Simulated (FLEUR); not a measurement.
Worked example: self-consistent single point of Pd (Fm-3m, 1 atom in the cell) in FLEUR.

Computed with PBE, all-electron FLAPW (FLEUR), scalar-relativistic valence.

```
Pd
1.0
    0.00000     1.95084     1.95084
    1.95084     0.00000     1.95084
    1.95084     1.95084     0.00000
Pd
1
Direct
  0.00000   0.00000   0.00000
```

Reference input (self-consistent single point, DFT, PBE, all-electron FLAPW (FLEUR), scalar-relativistic valence): Kmax = 4.1 1/bohr; GmaxXC = 12.3 1/bohr; xcFunctional = pbe; jspins = 1; l_soc = F; mode = hist; fermiSmearingEnergy = 0.00367493 Htr; mesh (inpgen div1-3) = 10 10 10; inpgen gamma flag = true; Gmax = 12.3 1/bohr; numbands = 0; maxIterBroyd = 25. This run's input differs from it in these lines:

```diff
@@ -13,3 +13,3 @@
 &comp jspins=1 /
-&kpt div1=10 div2=10 div3=10 gamma=t /
+&kpt div1=14 div2=14 div3=14 gamma=t bz_integration='tetra' /
 &end /
@@ -33,3 +33,3 @@
    <cell>
-      <bzIntegration valenceElectrons="16.0" mode="hist" fermiSmearingEnergy="0.00367493">
+      <bzIntegration valenceElectrons="16.0" mode="tetra" fermiSmearingEnergy="0.0001">
          <kPointListSelection listName="default-1"/>
```

Log, with long lists cut:

```
 Iteration:     1   Distance:      13.70676797 me/bohr^3
 Iteration:     2   Distance:      11.73796709 me/bohr^3
 Iteration:     3   Distance:       4.01461602 me/bohr^3
 Iteration:     4   Distance:       1.47579230 me/bohr^3
 Iteration:     5   Distance:       0.69052327 me/bohr^3
   [... 4 lines left out ...]
 Iteration:    10   Distance:       0.00015609 me/bohr^3
 Iteration:    11   Distance:       0.00007663 me/bohr^3
 Iteration:    12   Distance:       0.00001150 me/bohr^3
 Iteration:    13   Distance:       0.00000139 me/bohr^3
 Run finished successfully
 Stop message:
   Structural relaxation: Done

[file out, last iteration]
             iter=     14
[...]
          total density-effective poten   -8.2819869678E+03
          total charge density-energy d   -1.4420637136E+02
 Updated energy parameters for spin:           1
[...]
 fermi energy and band-weighting factors:

[...]
FERMIE:
          first approx. to ef    (T=0)  :   0.398843 htr   (energy of the highest occ. eigenvalue)
          number of occ. states  (T=0)  :        837
          first approx. to seigv (T=0)  :  -5.543995 htr
          sum of weights of occ. states :   8.008382
          sum of semicore charge        :   0.000000 e
Tetrahedron method:
   fermi energy =   0.39773 dtot   16.00000 nelec   16.00000
   [... lines left out ...]
 Direct bandgap for spin            1 :    6.5544886771201627E-003  Htr
   [... lines left out ...]
 ---->    (input%tkb*entropy) TS=              0.0000000000 htr
 ---->    free energy=                     -5047.0482857417 htr
      extrapolation for T->0
 ---->    total electron energy=           -5047.0482857417 htr
 ***** TOTAL FORCES ON ATOMS *****
 TOTAL FORCE FOR ATOM TYPE=  1  X=  0.000   Y=  0.000   Z=  0.000
                       FX_TOT= 0.000000 FY_TOT= 0.000000 FZ_TOT= 0.000000
 Structural relaxation: Done
```

The run converged in 13 iterations. FLEUR gives forces in its relaxation mode, with a further iteration, so its stop message speaks of a relaxation. Against the reference run the free energy rises by 71.3 meV/atom. This mixes the change of mesh with that of the occupation scheme: the reference's free energy holds an entropy term from its smearing, which is zero here, so the rise is no measure of mesh convergence alone.

The starting cell has typed, rounded lattice constants, without a prior relaxation at this level. Its lattice was rescaled by up to half a per cent. Spin polarisation is off. Values depend on the basis (sphere radii, cutoffs, local orbitals), which need not be converged. The log's line on a gap gives a spacing of levels on this mesh, which the program prints for metals too.
